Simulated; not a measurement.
Consider the energy of the reaction as written. Reaction: 2 cell B + Mg (hcp) → cell A. Negative: the products are lower in energy.

Cell A: a cell of composition Mg49O48, 3.24 g/cm³, strained in plane, with a, b and their angle held at those of MgO (rock salt, Fm-3m); spin state with PBE: net moment 0.0 μB a cell, k-point mesh 4×3×1.
```
CELL_PARAMETERS angstrom
      6.01635     0.00141     0.05156
      0.00005     7.36588    -0.20623
      0.19399    -0.62835    22.65586
ATOMIC_POSITIONS crystal
  Mg 0.99111 0.33876 0.09819
  O  0.23831 0.51382 0.14181
  Mg 0.23804 0.01688 0.14124
  O  0.99123 0.83976 0.09775
  Mg 0.24317 0.65910 0.06958
  Mg 0.23329 0.35639 0.21787
  O  0.99629 0.51245 0.02387
  O  0.98565 0.18344 0.18114
  Mg 0.99619 0.01986 0.02555
  Mg 0.98545 0.68206 0.18114
  O  0.24306 0.16598 0.06947
  O  0.23341 0.85676 0.21781
  Mg 0.97643 0.37340 0.33550
  O  0.22226 0.54959 0.36774
  Mg 0.23358 0.05602 0.36804
  O  0.97631 0.87453 0.33692
  Mg 0.22721 0.70008 0.29509
  Mg 0.27563 0.33868 0.47908
  O  0.98007 0.53005 0.25592
  O  0.96410 0.19440 0.41100
  Mg 0.98046 0.03150 0.25618
  Mg 0.97204 0.68819 0.41010
  O  0.22764 0.20127 0.29479
  O  0.23237 0.83441 0.46862
  Mg 0.02354 0.41923 0.60861
  O  0.27151 0.26047 0.65002
  Mg 0.27091 0.75845 0.64888
  O  0.02359 0.91955 0.60678
  Mg 0.28454 0.08651 0.57555
  Mg 0.26686 0.44387 0.72550
  O  0.03591 0.21514 0.53372
  O  0.01985 0.60125 0.68793
  Mg 0.02795 0.70908 0.53428
  Mg 0.01947 0.10147 0.68770
  O  0.27663 0.58261 0.57424
  O  0.26656 0.94211 0.72491
  Mg 0.00913 0.46664 0.84099
  O  0.25608 0.30412 0.88493
  Mg 0.25620 0.80274 0.88418
  O  0.00904 0.96350 0.84022
  Mg 0.26132 0.12011 0.80154
  Mg 0.25115 0.50858 0.95670
  O  0.01404 0.28072 0.76568
  O  0.00425 0.64017 0.91288
  Mg 0.01430 0.77897 0.76495
  Mg 0.00420 0.13318 0.91285
  O  0.26176 0.62092 0.80150
  O  0.25108 0.00138 0.95832
  Mg 0.49121 0.33879 0.09816
  O  0.73826 0.51375 0.14172
  Mg 0.73862 0.01688 0.14121
  O  0.49125 0.83982 0.09776
  Mg 0.74305 0.65911 0.06954
  Mg 0.73311 0.35630 0.21796
  O  0.49624 0.51246 0.02386
  O  0.48567 0.18376 0.18104
  Mg 0.49614 0.01986 0.02556
  Mg 0.48593 0.68198 0.18125
  O  0.74311 0.16595 0.06945
  O  0.73335 0.85673 0.21781
  Mg 0.47463 0.37794 0.33676
  O  0.72329 0.54896 0.36989
  Mg 0.71551 0.05228 0.36869
  O  0.47680 0.87456 0.33655
  Mg 0.72896 0.69941 0.29559
  Mg 0.72346 0.33637 0.46535
  O  0.48122 0.53078 0.25610
  O  0.47063 0.21560 0.40957
  Mg 0.48139 0.03240 0.25533
  Mg 0.46318 0.70302 0.41089
  O  0.72831 0.20137 0.29499
  O  0.76671 0.83549 0.47549
  Mg 0.52525 0.42369 0.60747
  O  0.77224 0.26047 0.65021
  Mg 0.77263 0.75919 0.64937
  O  0.52310 0.91971 0.60729
  Mg 0.76618 0.09054 0.57633
  Mg 0.76671 0.44398 0.72559
  O  0.52931 0.23646 0.53506
  O  0.51873 0.60191 0.68778
  Mg 0.53699 0.72324 0.53345
  Mg 0.51848 0.10280 0.68865
  O  0.77771 0.58407 0.57641
  O  0.76663 0.94223 0.72490
  Mg 0.50905 0.46673 0.84103
  O  0.75609 0.30415 0.88493
  Mg 0.75616 0.80276 0.88418
  O  0.50905 0.96360 0.84017
  Mg 0.76195 0.12002 0.80150
  Mg 0.75120 0.50852 0.95668
  O  0.51407 0.28085 0.76570
  O  0.50429 0.64020 0.91289
  Mg 0.51387 0.77894 0.76485
  Mg 0.50425 0.13315 0.91281
  O  0.76165 0.62098 0.80141
  O  0.75107 0.00136 0.95832
  Mg 0.99961 0.02089 0.47225
```

Cell B: a cell of composition Mg24O24, 3.25 g/cm³, strained in plane, with a, b and their angle held at those of MgO (rock salt, Fm-3m); spin state with PBE: run without spin, k-point mesh 7×3×1.
```
CELL_PARAMETERS angstrom
      3.00829     0.00000     0.00000
      0.00000     7.36877     0.00000
      0.00000     0.00000    22.26576
ATOMIC_POSITIONS crystal
  Mg 0.00000 0.31708 0.10045
  O  0.50000 0.48573 0.14529
  Mg 0.50000 0.98872 0.14434
  O  0.00000 0.81853 0.09972
  Mg 0.50000 0.64267 0.07140
  Mg 0.50000 0.31356 0.22164
  O  0.00000 0.50334 0.02522
  O  0.00000 0.14984 0.18428
  Mg 0.00000 0.01062 0.02672
  Mg 0.00000 0.64908 0.18439
  O  0.50000 0.14966 0.07118
  O  0.50000 0.81560 0.22088
  Mg 0.00000 0.31125 0.33924
  O  0.50000 0.48144 0.38385
  Mg 0.50000 0.98289 0.38312
  O  0.00000 0.81423 0.33829
  Mg 0.50000 0.65089 0.29919
  Mg 0.50000 0.28937 0.45686
  O  0.00000 0.48436 0.26269
  O  0.00000 0.15031 0.41240
  Mg 0.00000 0.98640 0.26194
  Mg 0.00000 0.65730 0.41217
  O  0.50000 0.15012 0.29930
  O  0.50000 0.79664 0.45836
  Mg 0.00000 0.48292 0.60045
  O  0.50000 0.31427 0.64529
  Mg 0.50000 0.81128 0.64434
  O  0.00000 0.98147 0.59972
  Mg 0.50000 0.15733 0.57140
  Mg 0.50000 0.48644 0.72164
  O  0.00000 0.29666 0.52522
  O  0.00000 0.65016 0.68428
  Mg 0.00000 0.78938 0.52672
  Mg 0.00000 0.15092 0.68439
  O  0.50000 0.65034 0.57118
  O  0.50000 0.98440 0.72088
  Mg 0.00000 0.48875 0.83924
  O  0.50000 0.31856 0.88385
  Mg 0.50000 0.81711 0.88312
  O  0.00000 0.98577 0.83829
  Mg 0.50000 0.14911 0.79919
  Mg 0.50000 0.51063 0.95686
  O  0.00000 0.31564 0.76269
  O  0.00000 0.64969 0.91240
  Mg 0.00000 0.81360 0.76194
  Mg 0.00000 0.14270 0.91217
  O  0.50000 0.64988 0.79930
  O  0.50000 0.00336 0.95836
```

Reference: Mg (hcp, P6₃/mmc), 2 atoms in the cell, k-point mesh 24×24×12 on the run's own vectors. Conventional cell: a = b = 3.1950 Å, c = 5.1963 Å, α = β = 90.00°, γ = 120.00°.

All numbers come from an electronic-structure code, plane waves with PAW, its PAW set soft_1, cutoff 420 eV, 500 eV for r2SCAN. The structures are at rest with PBE, within the held lattices; other levels are single points on them. Neutral cells; Fermi-Dirac smearing of at most 0.10 eV in the solids, energies taken to zero width. The lattices are those relaxed with PBE or held as stated, so at other levels the solids can be strained, which adds to the spread. Larger cells are relaxed from a start prepared with the learned potential CHGNet, on a coarser mesh till forces fall under 0.03 eV/Å, which some starts already meet. A dispersion term (D3(BJ), or D4 for r2SCAN) was computed beside these levels and is taken off wherever the name lacks it. Space groups of crystals are read within 0.01 Å. Static lattices, no vibrational contributions. No structure search was made; lower ones may exist. Spin states are those reached from the starting moments, not proven ground states. No correction for cell size. The cells' k-point meshes differ in density, so the last digit is unsettled. Cell B has symmetry Pnma within 0.02 Å and got no random move, so less symmetric positions, which may lie lower, weren't tried.

**Question.** Give the value at the level PBE.

**Answer.** 1.91 eV, for 2 cell B + Mg (hcp) → cell A.

**Question.** How does the value move with the functional?

**Answer.** 
| Method | value (eV) | less PBE |
|---|---|---|
| r2SCAN | 2.06 | 0.15 |

The levels shown span 0.15 eV, from PBE (1.91) to r2SCAN (2.06).
